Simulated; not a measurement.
**TaF5 adsorbed on different surfaces**

These are PBE-D3(BJ) (plane waves to 420 eV, PAW) values and carry that method's errors. Energies are static, against the free molecule and the relaxed surface, one molecule a surface cell, each from one prepared geometry; negative means bound. Cells are small and meshes coarse, so shifts of a tenth of an eV are possible. Spin was allowed only where an open shell was expected (on metallic slabs mostly not); no spin-orbit coupling or Hubbard U.

```json
[
 {"surface": "C(100)-2x1", "adsorption energy (eV)": "-0.63", "of which D3 dispersion (eV)": "-0.51"},
 {"surface": "Si(111):H with two SH", "adsorption energy (eV)": "-0.64", "of which D3 dispersion (eV)": "-0.40"},
 {"surface": "Si(111):H with two OH", "adsorption energy (eV)": "-1.13", "of which D3 dispersion (eV)": "-0.45"},
 {"surface": "C(111):H", "adsorption energy (eV)": "-0.30", "of which D3 dispersion (eV)": "-0.39"},
 {"surface": "beta-cristobalite SiO2(111) with single silanols", "adsorption energy (eV)": "-1.20", "of which D3 dispersion (eV)": "-0.44"},
 {"surface": "beta-cristobalite SiO2(100) with geminal silanols", "adsorption energy (eV)": "-1.47", "of which D3 dispersion (eV)": "-0.38"}
]
```

By what factor does the residence time at 573 K on the strongest binder exceed that on the weakest, for equal prefactors?

Residence times go as exp(-E_ads / kT) with kT = 0.0494 eV, so the ratio is exp((1.47 - 0.30) / 0.0494) = about 10^10.3, for beta-cristobalite SiO2(100) with geminal silanols over C(111):H.

Here TaF5 is the monomer. The cristobalite slab is an idealised model of a hydroxylated silica surface, not a relaxed bulk phase.
